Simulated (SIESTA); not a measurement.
# SIESTA run on ZrS2 (P-3m1, 3 atoms in the cell): self-consistent single point

Computed with GGA PBE, numerical atomic orbitals DZP, PseudoDojo PBE standard norm-conserving potentials (rewritten from UPF to PSML) run with SIESTA 5.4.2.

Input as run:

```
# files in the folder: Zr.psml S.psml (PseudoDojo PBE standard)
SystemName  ZrS2
SystemLabel zrs2

NumberOfAtoms                3
NumberOfSpecies              2
%block ChemicalSpeciesLabel
  1 40 Zr
  2 16 S
%endblock ChemicalSpeciesLabel
LatticeConstant              3.764838 Ang
%block LatticeVectors
     1.000000000    0.000000000    0.000000000
    -0.500000000    0.866025577    0.000000000
     0.000000000    0.000000000    1.636537083
%endblock LatticeVectors
AtomicCoordinatesFormat      Ang
%block AtomicCoordinatesAndAtomicSpecies
     0.000000000    0.000000000    0.000000000  1
     1.882420882    1.086814247    4.695462831  2
    -0.000001882    2.173631753    1.465834169  2
%endblock AtomicCoordinatesAndAtomicSpecies

XC.functional                GGA
XC.authors                   PBE
PAO.BasisSize                DZP
PAO.EnergyShift              0.005 Ry
MeshCutoff                   300 Ry
%block kgrid.MonkhorstPack
    8   0   0  0.0
    0   8   0  0.0
    0   0   5  0.0
%endblock kgrid.MonkhorstPack
OccupationFunction           FD
ElectronicTemperature        10 K

MaxSCFIterations             150
SCF.Mixer.Method             Pulay
SCF.Mixer.Weight             0.2
SCF.Mixer.History            8
SCF.DM.Tolerance             1.0E-05
Diag.ParallelOverK           true
WriteForces                  true
```

The program printed (abridged):

```
reinit: Reading from file input.fdf

reinit: System Name: ZrS2
reinit: System Label: zrs2

coor:   Atomic-coordinates input format  =     Cartesian coordinates
coor:                                          (in Angstroms)

siesta: Atomic coordinates (Bohr) and species
siesta:      0.00000   0.00000   0.00000  1        1
siesta:      3.55726   2.05378   8.87314  2        2
siesta:     -0.00000   4.10757   2.77003  2        3

siesta: System type = bulk

initatomlists: Number of atoms, orbitals, and projectors:      3    45    54

siesta: ******************** Simulation parameters ****************************
redata: Spin configuration                          = none
redata: Time-Reversal Symmetry                      = T
redata: Number of Atomic Species                    =        2
redata: Mesh Cutoff                                 =   300.0000 Ry
redata: Net charge of the system                    =     0.0000 |e|
redata: Min. number of SCF Iter                     =        0
redata: Max. number of SCF Iter                     =      150
redata: SCF convergence failure will abort job
redata: SCF mix quantity                            = Hamiltonian
redata: Mix DM or H after convergence               =   F
redata: Recompute H after scf cycle                 =   F
redata: Mix DM in first SCF step                    =   T
redata: No kicks to SCF
redata: DM Mixing Weight for Kicks                  =     0.5000
redata: Require Harris convergence for SCF          =   F
redata: Harris energy tolerance for SCF             =     0.000100 eV
redata: Require DM convergence for SCF              =   T
redata: DM tolerance for SCF                        =     0.000010
redata: Require EDM convergence for SCF             =   F
redata: EDM tolerance for SCF                       =     0.001000 eV
redata: Require H convergence for SCF               =   T
redata: Hamiltonian tolerance for SCF               =     0.001000 eV
redata: Require (free) Energy convergence for SCF   =   F
redata: (free) Energy tolerance for SCF             =     0.000100 eV
redata: Using DFT-D3 dispersion                     =   F
redata: Using Saved Data (generic)                  =   F
redata: Method of Calculation                       = Diagonalization
redata: Electronic Temperature                      =    10.0000 K
redata: Number of TDED substeps                     =        3
redata: Dynamics option                             = Single-point calculation
redata: Save all siesta data in one NC              =   F
redata: ***********************************************************************

%block SCF.Mixers
  Pulay
%endblock SCF.Mixers

%block SCF.Mixer.Pulay
  # Mixing method
  method pulay
  variant stable

  # Mixing options
  weight 0.2000
  weight.linear 0.2000
  history 8
%endblock SCF.Mixer.Pulay

DM_history_depth set to one: no extrapolation allowed by default for geometry relaxation
Size of DM history Fstack: 1
Total number of electrons:    24.000000
Total ionic charge:    24.000000

* ProcessorY, Blocksize:    1  46

* Orbital distribution balance (max,min):    45    45

k-point displ. along   1 input, could be:     0.00    0.50
k-point displ. along   2 input, could be:     0.00    0.50
 Kpoints in:          192 . Kpoints trimmed:          168

siesta: k-grid: Number of k-points = 168
siesta: k-points from Monkhorst-Pack grid
siesta: k-cutoff (effective) =    15.059 Ang
siesta: k-point supercell and displacements
siesta: k-grid:     8     0     0      0.000
siesta: k-grid:     0     8     0      0.000
siesta: k-grid:     0     0     5      0.000

diag: Algorithm                                     = D&C
diag: Parallel over k                               =   F
diag: Use parallel 2D distribution                  =   F
diag: Parallel block-size                           = 46
diag: Parallel distribution                         =     1 x     1
diag: Used triangular part                          = Lower
diag: Absolute tolerance                            =  0.100E-15
diag: Orthogonalization factor                      =  0.100E-05
diag: Memory factor                                 =  1.0000

superc: Internal auxiliary supercell:     7 x     7 x     5  =     245
superc: Number of atoms, orbitals, and projectors:    735  11025  13230

                        Single-point calculation

superc: Internal auxiliary supercell:     7 x     7 x     5  =     245
superc: Number of atoms, orbitals, and projectors:    735  11025  13230

outcell: Unit cell vectors (Ang):
        3.764838    0.000000    0.000000
       -1.882419    3.260446    0.000000
        0.000000    0.000000    6.161297

outcell: Cell vector modules (Ang)   :    3.764838    3.764839    6.161297
outcell: Cell angles (23,13,12) (deg):     90.0000     90.0000    120.0000
outcell: Cell volume (Ang**3)        :     75.6302
new_DM -- step:     1
Initializing Density Matrix...

Attempting to read DM from file... Failed...
DM filled with atomic data:

InitMesh: MESH = 36 x 36 x 72 = 93312
InitMesh: Mesh cutoff (required, used) =   300.000   336.940 Ry

stepf: Fermi-Dirac step function

        iscf     Eharris(eV)        E_KS(eV)     FreeEng(eV)     dDmax    Ef(eV) dHmax(eV)
   scf:    1    -1971.585396    -1977.307320    -1977.307320  1.820430 -5.986833  8.244748
   scf:    2    -1980.840665    -1979.550939    -1979.550939  0.108145 -5.098711  2.785346
   scf:    3    -1979.977295    -1979.847369    -1979.847369  0.055109 -5.624494  0.435405
   scf:    4    -1979.894378    -1979.885070    -1979.885070  0.019236 -5.745012  0.516591
   scf:    5    -1979.326387    -1979.704367    -1979.704367  0.067164 -5.261271  2.112204
   scf:    6    -1979.964202    -1979.887882    -1979.887882  0.041466 -5.448025  0.297709
   scf:    7    -1979.890209    -1979.889090    -1979.889090  0.001120 -5.438850  0.246094
   scf:    8    -1979.892269    -1979.891647    -1979.891647  0.005459 -5.909663  0.002455
   scf:    9    -1979.891647    -1979.891647    -1979.891647  0.000087 -5.908887  0.001194
   scf:   10    -1979.891647    -1979.891647    -1979.891647  0.000020 -5.909069  0.000390
   scf:   11    -1979.891647    -1979.891647    -1979.891647  0.000011 -5.909162  0.000097
   scf:   12    -1979.891647    -1979.891647    -1979.891647  0.000001 -5.909157  0.000069

SCF Convergence by DM+H criterion
max |DM_out - DM_in|         :     0.0000006359
max |H_out - H_in|      (eV) :     0.0000687211
SCF cycle converged after 12 iterations

Using DM_out to compute the final energy and forces

siesta: E_KS(eV) =            -1979.8916

siesta: E_KS - E_eggbox =     -1979.8916

siesta: Atomic forces (eV/Ang):
     1   -0.000000   -0.000000   -0.000000
     2   -0.000016    0.000010    0.368200
     3    0.000016   -0.000010   -0.368200
   Tot   -0.000000   -0.000000    0.000000
   Max    0.368200
   Res    0.173571    sqrt( Sum f_i^2 / 3N )
   Max    0.368200    constrained

Stress tensor Voigt[x,y,z,yz,xz,xy] (kbar):       49.73       49.73       24.05        0.00       -0.00        0.00
(Free)E + p*V (eV/cell)    -1981.8350
Target enthalpy (eV/cell)    -1979.8916

siesta: Program's energy decomposition (eV):
siesta: Ebs     =      -479.042449
siesta: Eions   =      3201.073936
siesta: Ena     =       823.720737
siesta: Ekin    =       594.301501
siesta: Enl     =       227.761804
siesta: Eso     =         0.000000
siesta: Edftu   =         0.000000
siesta: DEna    =        16.273229
siesta: DUscf   =         0.695586
siesta: DUext   =         0.000000
siesta: Ex      =      -406.579181
siesta: Ec      =       -34.991386
siesta: Exc     =      -441.570567
siesta: Eharris =     -1979.891647
siesta: Etot    =     -1979.891647
siesta: FreeEng =     -1979.891647

siesta: Atomic forces (eV/Ang):
siesta:      1   -0.000000   -0.000000   -0.000000
siesta:      2   -0.000016    0.000010    0.368200
siesta:      3    0.000016   -0.000010   -0.368200
siesta: ----------------------------------------
siesta:    Tot   -0.000000   -0.000000    0.000000

siesta: Stress tensor (static) (eV/Ang**3):
siesta:     0.031036    0.000002   -0.000001
siesta:     0.000002    0.031039    0.000000
siesta:    -0.000001    0.000000    0.015010

siesta: Cell volume =         75.630235 Ang**3

siesta: Pressure (static):
siesta:                Solid            Molecule  Units
siesta:          -0.00027986         -0.00033694  Ry/Bohr**3
siesta:          -0.02569518         -0.03093606  eV/Ang**3
siesta:         -41.16821066        -49.56503843  kBar
```

The run converged in 12 iterations.

The starting cell comes from a database of computed structures (which also holds hypothetical and non-ambient phases and stackings), without a prior relaxation at this level. Its lattice was rescaled by a random factor within 2.5 % of one. Values carry the incompleteness of an atom-centred basis. With a pressure of about -4 GPa the cell is away from its equilibrium volume at this level.
